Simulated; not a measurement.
(SrTiO3)n/(SrHfO3)m (001) superlattices, cubic perovskite type

Atoms and period relaxed at a fixed in-plane lattice; gaps on the mesh and listed points. Materials are held in the type named, stable or not. The layers are cubic perovskites strained to tetragonal (P4/mmm); this symmetry rules out octahedral tilts and polar off-centring, which could change the gaps, above all in strained SrTiO3.

Level of theory: PBE (plane waves to 420 eV, PAW). Scalar-relativistic, without spin–orbit coupling; the runs are not spin-polarised; PBE gaps are too small against experiment.

```csv
n/m,in-plane lattice,period (Å),PBE gap (eV)
(1) 1/5,KTaO3,24.94,1.89
(2) 1/6,KTaO3,29.15,1.89
(3) 1/8,KTaO3,37.57,1.89
(4) 2/2,KTaO3,16.19,1.85
(5) 2/5,KTaO3,28.82,1.86
(6) 4/4,KTaO3,32.38,1.80
(7) 7/1,KTaO3,31.41,1.75
(8) 1/4,SrHfO3,20.43,1.87
(9) 3/3,SrHfO3,23.93,1.70
(10) 4/4,SrHfO3,31.91,1.68
(11) 4/4,SrHfO3 +3 %,31.53,1.59
(12) 4/4,SrHfO3 -3 %,32.38,1.80
(13) 5/4,SrTiO3,36.72,1.85
(14) 4/4,SrTiO3 -2 %,33.19,1.87
```
